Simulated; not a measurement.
Start from Au in the fcc (Cu type) structure (space group Fm-3m, No. 225).

Au is modelled in the cubic space group Fm-3m (No. 225), the fcc (Cu type) structure, Pearson symbol cF4. Conventional cell: a = b = c = 4.1572 Å, α = β = γ = 90.00°. Au on 4a is coordinated by 12 Au at 2.940 Å (cuboctahedral). (Neighbours: up to the widest gap in distance over summed covalent radii, below 1.35, at either atom.)
(The calculation used a cell of 1 atom; values per cell refer to that cell.)

The other end (x = 1) is Cu in the fcc (Cu type) structure (space group Fm-3m, No. 225): 11.96 Å³/atom, gap zero.

The values are results of plane-wave PAW DFT at the PBE level (unnamed code 420 eV), without spin-orbit coupling, not measurements.

For the base:

The shortest interatomic distance is 5.555 bohr.

The change: Cu replaces 33.3 % of the Au, ordered in a cell of 3 atoms (starting symmetry I4/mmm) and fully relaxed.

Starting cell:

```xyz
3
Lattice="0.0000 -1.9983 -1.9983 0.0000 -1.9983 1.9983 -5.9949 1.9983 0.0000" Properties=species:S:1:pos:R:3 pbc="T T T"
Cu     0.0000     0.0000     0.0000
Au    -3.9966     0.0000     0.0000
Au    -1.9983    -1.9983     0.0000
```

Task: How does this affect the mixing energy?

Result: The mixing energy comes out as -0.04 eV/atom (to 0.01 eV only: unlike meshes or grids).

Task: What does the calculation give for the shortest interatomic distance after the change?

Result: The shortest interatomic distance shrinks by 0.426 bohr to 5.129 bohr.

These are small ordered cells, not random alloys; other orderings at the same x differ. Stability against distortions was not tested. All final runs are without spin polarisation.
